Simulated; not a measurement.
For YGe₂ (model structure, started from the Al2Cu type, P4/mmm, No. 123, 6 atoms in the computed cell, which is twice the cell that a and c span), PBEsol (plane waves, PAW) gives:

| Property | Value |
|---|---|
| lattice constant a | 3.914 Å |
| c axis length | 4.417 Å |

What does PBE-D3(BJ) (plane waves, PAW) give for the same quantities?


- lattice constant a: 3.925 Å (goes up by 0.3 %)
- lattice parameter c: 4.427 Å (grows by 0.2 %)

Changes are worked out from the printed values.

Unless a cell is named, each level is at its own relaxed cell (PBEsol 22.55, PBE-D3(BJ) 22.73 Å³/atom).

The program's density-functional and Hartree–Fock values are scalar-relativistic unless marked +SOC, with PAW data made under PBE.

A model structure was made by putting elements into a prototype or built by hand; it is no filed structure, need not be a known phase, and can be a saddle point held by its symmetry.

The program is an electronic-structure code.
